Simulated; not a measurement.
The cell is built on a prototype and need not be the phase stable at ambient conditions.

By PBEsol, the system below comes out a metal.

The ballistic (Sharvin) conductance counts the channels at the Fermi level: G/A = (e²/h) × channels of both spins per area.

Input:

```
CELL_PARAMETERS angstrom
      2.85095     0.00000     0.00000
      0.00000     4.09831     0.00000
      0.00000     2.04915     2.04915
ATOMIC_POSITIONS crystal
  Ga 0.50000 0.50000 0.00000
  Ni 0.00000 0.00000 0.00000
```

Space group of this cell: P4/mmm. The cell was relaxed by PBE-D3(BJ); by PBEsol its mean pressure is -1.6 GPa.

Signs of the converged moments (0: under 0.4 μB), in the order of the atoms: 0 0.

The current flows along the normal of the first two printed cell vectors. No spin-orbit coupling; the value is a mean over 0.1 eV about the Fermi level. The run is spin-polarised; it started with a moment on Ni, which vanished, so the state is non-magnetic.

State the ballistic conductance per area according to PBEsol run with an electronic-structure code.

1.0 × 10¹⁵ S/m² for both spins.
